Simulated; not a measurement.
## Input and output of a self-consistent single point for the (001) slab of Al3Sc (cut from a parent of space group no. 221; 12 atoms in the cell)

Method: PBE, PAW files (plane waves).

Input as run:

Input:
```yaml
crystal:
  lattice:
    - [4.100000, 0.000000, 0.000000]
    - [0.000000, 4.100000, 0.000000]
    - [0.000000, 0.000000, 22.250000]
  atoms:
    - { symbol: Sc, position: [0.010267, 0.006978, 0.361221] }
    - { symbol: Sc, position: [0.005346, 0.007075, 0.548065] }
    - { symbol: Sc, position: [0.000518, 0.000638, 0.730248] }
    - { symbol: Al, position: [0.004902, 0.500342, 0.268585] }
    - { symbol: Al, position: [0.501486, -0.001019, 0.268317] }
    - { symbol: Al, position: [0.499524, 0.501250, 0.362305] }
    - { symbol: Al, position: [-0.009936, 0.491544, 0.454183] }
    - { symbol: Al, position: [0.497871, -0.001343, 0.453525] }
    - { symbol: Al, position: [0.502455, 0.499480, 0.546582] }
    - { symbol: Al, position: [-0.010156, 0.497777, 0.637703] }
    - { symbol: Al, position: [0.500766, 0.000451, 0.637731] }
    - { symbol: Al, position: [0.496956, 0.496827, 0.731536] }
basis:
  ecutwfc: 420.0
kpoints:
  mp_grid: { grid: [6, 6, 1] }
hamiltonian:
  xc: pbe
  pseudopotentials: { paw: { folder: ./paw }, kind: paw }
efield:
  axis: 3
  dipole_correction: true
scf:
  occupations: { method: cold, width: 0.136 }
output:
  forces: true
  eigenvalues: true
```

The program printed (abridged):

```
WARN dft: RAYON_NUM_THREADS=1 ignored (pool sized by the plan → 1); use --threads N
Pseudopotentials: kind: paw
Pseudopotential: Sc, paw, valence charge 11
Pseudopotential: Al, paw, valence charge 3
Crystal: 12 atoms, lattice volume = 374.022 Å³
Basis set: ecut = 420 eV, 7307 PW (Γ), exchange–correlation on 60×60×300 points (8 copies of the dense FFT grid, shifted against one another)
Bands: 42, of which v1, the nominal top of the filled ones, is band 30 counted from 1 (29 counted from 0)
Symmetry: 1 space group operations
Space group: P1 (ITA 1), of the structure as read, at distance tolerance 7.2e-5 Å
k-points: 20 of 36 (time reversal used)
Initial density: superposition of atomic densities (neutral atoms: chi_scale 0, normalization atom)
Initial wavefunctions: pseudopotential atomic-orbital guess
Eigensolver: davidson
Functional: x = pbe(κ = 0.804, μ = 0.2195149727645171), c = pbe(β = 0.06672455060314922)
SCF iter   1: F=—  HF=-11250.227232 eV  |F-HF|=—  |Δ(HF+E_count)|=         —  Δρ=2.45e-2  dr2=2.88e1  ethr=3.10e-3  p=0.000 e·Å  D=3.86e-6 V/Å  ΔV_dip=-0.00 eV  dr2_dipole=1.50e-3  V_vac-E_F(+/−)=7.13/7.13 eV  ⟨swp⟩=9.0  Hψ=4549  notcnv=0
all-band conjugate gradients solve this SCF's bands
efield: sawtooth ramp at fractional position 0.9499 (placed from the atoms, in the widest stretch of the axis that holds none …
preconditioner: auto → LDOS
SCF iter   2: F=—  HF=-11247.604941 eV  |F-HF|=—  |Δ(HF+E_count)|=    2.62e0  S|Δr|=    0.00e0  Δρ=1.26e-2  dr2=3.29e0  ethr=3.10e-3  p=0.104 e·Å  D=5.05e-2 V/Å  ΔV_dip=-1.12 eV  dr2_dipole=2.43e0  V_vac-E_F(+/−)=3.24/4.37 eV  ⟨swp⟩=4.1  Hψ=2039  [...]
SCF iter   3: F=—  HF=-11247.488027 eV  |F-HF|=—  |Δ(HF+E_count)|=   1.17e-1  S|Δr|=    0.00e0  Δρ=4.33e-3  dr2=1.49e-1  ethr=3.10e-3  p=0.044 e·Å  D=2.15e-2 V/Å  ΔV_dip=-0.48 eV  dr2_dipole=6.20e-3  V_vac-E_F(+/−)=4.01/4.49 eV  ⟨swp⟩=3.2  Hψ=1683  [...]
SCF iter   4: F=—  HF=-11247.455848 eV  |F-HF|=—  |Δ(HF+E_count)|=   3.22e-2  S|Δr|=    0.00e0  Δρ=1.44e-3  dr2=8.42e-3  ethr=2.48e-4  p=0.051 e·Å  D=2.45e-2 V/Å  ΔV_dip=-0.55 eV  dr2_dipole=7.04e-6  V_vac-E_F(+/−)=3.81/4.35 eV  ⟨swp⟩=2.3  Hψ=1680  [...]
SCF iter   5: F=—  HF=-11247.454490 eV  |F-HF|=—  |Δ(HF+E_count)|=   1.36e-3  S|Δr|=    0.00e0  Δρ=3.92e-4  dr2=1.38e-3  ethr=1.40e-5  p=0.049 e·Å  D=2.39e-2 V/Å  ΔV_dip=-0.53 eV  dr2_dipole=4.30e-5  V_vac-E_F(+/−)=3.77/4.30 eV  ⟨swp⟩=2.0  Hψ=1338  [...]
SCF iter   6: F=—  HF=-11247.454464 eV  |F-HF|=—  |Δ(HF+E_count)|=   2.64e-5  S|Δr|=    0.00e0  Δρ=1.18e-4  dr2=1.90e-4  ethr=2.29e-6  p=0.049 e·Å  D=2.38e-2 V/Å  ΔV_dip=-0.53 eV  dr2_dipole=2.54e-5  V_vac-E_F(+/−)=3.73/4.27 eV  ⟨swp⟩=2.1  Hψ=1316  [...]
SCF iter   7: F=—  HF=-11247.454467 eV  |F-HF|=—  |Δ(HF+E_count)|=   2.65e-6  S|Δr|=    0.00e0  Δρ=2.97e-5  dr2=1.73e-5  ethr=3.16e-7  p=0.049 e·Å  D=2.38e-2 V/Å  ΔV_dip=-0.53 eV  dr2_dipole=8.04e-6  V_vac-E_F(+/−)=3.72/4.25 eV  ⟨swp⟩=2.0  Hψ=1038  [...]
SCF iter   8: F=—  HF=-11247.454442 eV  |F-HF|=—  |Δ(HF+E_count)|=   2.44e-5  S|Δr|=    0.00e0  Δρ=1.06e-5  dr2=1.02e-6  ethr=2.89e-8  p=0.049 e·Å  D=2.38e-2 V/Å  ΔV_dip=-0.53 eV  dr2_dipole=1.78e-7  V_vac-E_F(+/−)=3.71/4.24 eV  ⟨swp⟩=2.0  Hψ=1213  [...]
SCF iter   9: F=-11247.454442 eV  HF=-11247.454442 eV  |F-HF|=1.70e-8  |Δ(HF+E_count)|=   1.21e-8  S|Δr|=    0.00e0  Δρ=3.28e-6  dr2=3.44e-8  ethr=1.67e-10  p=0.049 e·Å  D=2.38e-2 V/Å  ΔV_dip=-0.53 eV  dr2_dipole=2.26e-10  V_vac-E_F(+/−)=3.71/4.24 [...]
WARN: efield: at this solve's end the planar-averaged density reaches 1.76e-4 e/Å³ inside the ramp window [0.9050, 0.0949] (bound 1e-5 e/Å³) …
SCF 1 converged in 9 iterations: F = -11247.454442 eV  dr2 = 3.44e-8
SCF converged after 9 iterations
Stability not checked (fill_not_monotonic)
Free energy (F): -11247.454442 eV
Harris-Foulkes:  -11247.454442 eV  (|F-HF|=1.70e-8)
Internal energy: -11247.433914 eV  (E = F + TS)
E sigma→0 (E₀):  -11247.447599 eV
Entropy (-TS):   -0.020529 eV (-1.711 meV/atom)
Fermi energy:    3.320590 eV
Step filling:    the computed levels leave a gap of 0.0039 eV = 0.0 smearing widths
Dipole field:    D = 0.023809 V/Å  (p = 0.049213 e·Å, saw-weighted, corrected)
Work function:   Φ+ = withheld (plateau slope 1.7e-2 eV/Å)   Φ− = 4.2439 eV
Levels:          The Fermi level and band energies are counted from a zero that moves with the ramp; work functions are not
Vacuum region:   at the solve's end the planar-averaged density reaches 1.76e-4 e/Å³ inside the ramp window [0.9050, 0.0949] (bound 1e-5 e/Å³)
--- Per-component energies (eV) ---
  E_band       = -727.620464
  E_kinetic    = 824.402260
  E_local      = -17718.217467  (includes V_loc(G=0)·N_el)
  E_nonlocal   = 519.681753
  E_hartree    = 8387.613151
  E_xc         = -594.244069
  E_vxc        = -575.729536  (∫ρ·V_xc dr)
  E_paw        = -7198.384858  (= ΣΔE_a)
  E_vpaw       = -552.389519  (= ΣTr[D̂ρ^β])
  E_aug_tail   = 0.000107  (compensation charges beyond the density's cutoff)
  E_efield     = 0.000586  (sawtooth field / dipole correction)
  E_vefield    = -0.592514  (∫n·V_field dr)
  E_ewald      = 4531.714624
  E_smearing   = -0.020529  (= −TS)
  E_closure    = 0.000000  (closes the sum)
  Σ components = -11247.454442   (vs F -11247.454442, Δ=0.00e0)
--- Forces (eV/Å), atoms counted from 1 ---
  atom   1  Sc    -0.42827339    -0.31144732     0.19372100
  atom   2  Sc    -0.21722129    -0.37994162    -0.49452427
  atom   3  Sc    -0.07667154    -0.08919853     0.07123595
  atom   4  Al    -0.02184692     0.05671074    -0.09218994
  atom   5  Al     0.08429253     0.01217955    -0.07094619
  atom   6  Al     0.18496607     0.08895216    -0.17891703
  atom   7  Al     0.19928851     0.30189044     0.00957519
  atom   8  Al     0.11019836    -0.00733641     0.11669258
  atom   9  Al    -0.04705660     0.12986870    -0.08171379
  atom  10  Al     0.20533996     0.12986880     0.46449756
  atom  11  Al    -0.04011078    -0.01720733     0.44874333
  atom  12  Al     0.04709762     0.08566059    -0.38625768
  max |Σ_I F_I| component: 8.33e-5 eV/Å
--- Band table (eV; the first three rows and the last of 20) ---
  k-point 0: bands = ["-46.3666", "-45.7698", "-45.6873", "-25.1942", "-24.9293", "-24.9291", "-24.4799", "-24.4585", "-24.4579", "-24.3927", "-24.3903", "-24.3892", "-6.4010", "-5.7206", "-4.7345", "-3.1784", "-1.6662", "-0.0938", "0.9036", [...]
  k-point 1: bands = ["-46.3664", "-45.7695", "-45.6870", "-25.1937", "-24.9355", "-24.9286", "-24.4791", "-24.4655", "-24.4577", "-24.3980", "-24.3917", "-24.3886", "-6.1515", "-5.4803", "-4.5084", "-2.9415", "-1.4567", "-0.6553", "-0.0789", [...]
  k-point 2: bands = ["-46.3659", "-45.7689", "-45.6864", "-25.1925", "-24.9478", "-24.9276", "-24.4802", "-24.4773", "-24.4565", "-24.4130", "-24.3902", "-24.3874", "-5.4283", "-4.7860", "-3.8530", "-2.4828", "-2.2774", "-1.9063", "-1.1183", [...]
  k-point 19: bands = ["-46.3647", "-45.7675", "-45.6850", "-25.1898", "-24.9505", "-24.9503", "-24.4838", "-24.4832", "-24.4733", "-24.4163", "-24.4156", "-24.3855", "-3.1440", "-2.4774", "-2.1348", "-2.1285", "-1.7422", "-1.7301", "-1.4701", [...]
```

The run converged in 9 iterations.

The starting cell has typed, rounded lattice constants, without a prior relaxation at this level. The slab is cut from that crystal, and its faces are unrelaxed. Its atoms were displaced at random.
